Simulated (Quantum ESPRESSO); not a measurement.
Worked example: self-consistent single point of ZrS2 (P-3m1, 3 atoms in the cell) in Quantum ESPRESSO.

Computed with PBE, PseudoDojo standard norm-conserving (PBE) pseudopotentials (plane waves; Quantum ESPRESSO).

The change in words: a single (001) layer in vacuum → the bulk crystal; K_POINTS: automatic 4 4 1 0 0 0 → automatic 15 15 8 0 0 0. Reference geometry:
```yaml
crystal:
  lattice:
    - [3.67098, 0.00000, 0.00000]
    - [-1.83549, 3.17916, 0.00000]
    - [0.00000, 0.00000, 16.91869]
  atoms:
    - { symbol: Zr, position: [0.00000, 0.00000, 0.50000] }
    - { symbol: S, position: [0.33333, 0.66667, 0.58626] }
    - { symbol: S, position: [0.66667, 0.33333, 0.41374] }
```

Reference input (self-consistent single point, DFT, PBE, plane waves, PseudoDojo standard norm-conserving (PBE) pseudopotentials): ecutwfc = 70 Ry; occupations = smearing; smearing = fermi-dirac; degauss = 0.00147 Ry; mixing_mode = local-TF; potentials = {Zr: Zr.upf, S: S.upf}; K_POINTS = automatic 4 4 1 0 0 0; conv_thr = 1e-09 Ry; mixing_beta = 0.3. This run's input differs from it in these lines:

```diff
@@ -11,3 +11,3 @@
    celldm(1) = 6.9371468779
-   celldm(3) = 4.608767640192
+   celldm(3) = 1.590163918617
    nat = 3
@@ -28,7 +28,7 @@
 ATOMIC_POSITIONS crystal
-Zr    0.0000000000    0.0000000000    0.4999970000
-S     0.3333333333    0.6666666667    0.5862560000
-S     0.6666666667    0.3333333333    0.4137440000
+Zr    0.0000000000    0.0000000000    0.0000000000
+S     0.3333333333    0.6666666667    0.2500000000
+S     0.6666666667    0.3333333333    0.7500000000
 K_POINTS automatic
-4 4 1  0 0 0
+15 15 8  0 0 0
```

Output, abridged:

```
     Self-consistent Calculation

     iteration #  1     ecut=    70.00 Ry     beta= 0.30

     Threshold (ethr) on eigenvalues was too large:
     Diagonalizing with lowered threshold

     total energy              =    -145.62064936 Ry
     estimated scf accuracy    <       0.20438310 Ry

     iteration #  2     ecut=    70.00 Ry     beta= 0.30

     total energy              =    -145.57656467 Ry
     estimated scf accuracy    <       0.11004694 Ry

     iteration #  3     ecut=    70.00 Ry     beta= 0.30

     total energy              =    -145.59635050 Ry
     estimated scf accuracy    <       0.00691943 Ry

   [... 10 blocks of this kind left out ...]

     iteration # 14     ecut=    70.00 Ry     beta= 0.30

     total energy              =    -145.59750694 Ry
     estimated scf accuracy    <          3.4E-09 Ry

     iteration # 15     ecut=    70.00 Ry     beta= 0.30
     End of self-consistent calculation

     Number of k-points >= 100: set verbosity='high' to print the bands.

     the Fermi energy is     7.6102 ev

!    total energy              =    -145.59750694 Ry
     estimated scf accuracy    <          8.7E-11 Ry
     smearing contrib. (-TS)   =      -0.00000000 Ry
     internal energy E=F+TS    =    -145.59750694 Ry

     convergence has been achieved in  15 iterations

     Forces acting on atoms (cartesian axes, Ry/au):

     atom    1 type  1   force =     0.00000000    0.00000000    0.00000000
     atom    2 type  2   force =     0.00000000    0.00000000   -0.00534297
     atom    3 type  2   force =    -0.00000000    0.00000000    0.00534297

     Total force =     0.007556     Total SCF correction =     0.000012

          total   stress  (Ry/bohr**3)                   (kbar)     P=        6.63
   0.00003084  -0.00000000   0.00000000            4.54       -0.00        0.00
  -0.00000000   0.00003084   0.00000000           -0.00        4.54        0.00
   0.00000000   0.00000000   0.00007354            0.00        0.00       10.82

   JOB DONE.
```

The run converged in 15 iterations. Against the reference run the free energy drops by 13.4 meV/atom, the largest force goes from 0.063 to 0.137 eV/Å and the gap on the mesh goes from 1.104 to 0.816 eV. These changes mix the stacking of the layers with the change of k-mesh, so the energy drop is not a clean interlayer binding energy. The 4 × 4 mesh contains the M point, while the odd 15 × 15 mesh skips M and L, so the gaps are not sampled alike.

The starting cell has typed, rounded lattice constants, without a prior relaxation at this level. Its lattice was rescaled by up to half a per cent.

Cost on one core of a shared machine: roughly 4 min.
